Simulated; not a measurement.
ZnCu: response to strain

Base system: ZnCu in the CsCl type structure (space group Pm-3m, No. 221; relaxed with 0.1 eV smearing).

```
ZnCu
1.0
    2.96420     0.00000     0.00000
    0.00000     2.96420     0.00000
    0.00000     0.00000     2.96420
Zn Cu
1 1
Cartesian
  1.48210   1.48210   1.48210
  0.00000   0.00000   0.00000
```

Cartesian axes are those of the cell as printed.

Strains are applied to the cell and any free atomic positions relax; under biaxial strain the out-of-plane vector relaxes too.

The values are results of PBE, spin-orbit coupling left out, not measurements.

Notes on the quantities. pressure: mean of the normal stresses, compression positive.

```csv
case,pressure,ratio −ε⊥/ε∥
base,0.0 GPa,–
"biaxial strain −2.50 %, plane normal [111], relaxed out of plane",4.7 GPa,0.61
"biaxial strain −1.67 %, plane normal [111], relaxed out of plane",3.1 GPa,0.56
"biaxial strain −0.83 %, plane normal [111], relaxed out of plane",1.5 GPa,0.51
"biaxial strain −0.42 %, plane normal [111], relaxed out of plane",0.7 GPa,–
"biaxial strain +0.42 %, plane normal [111], relaxed out of plane",-0.7 GPa,–
"biaxial strain +0.83 %, plane normal [111], relaxed out of plane",-1.4 GPa,0.46
"biaxial strain +1.67 %, plane normal [111], relaxed out of plane",-2.7 GPa,0.45
"biaxial strain +2.08 %, plane normal [111], relaxed out of plane",-3.2 GPa,0.44
"biaxial strain +2.50 %, plane normal [111], relaxed out of plane",-3.8 GPa,0.43
```

No phonon test of stability was made. The final runs are not spin-polarised.
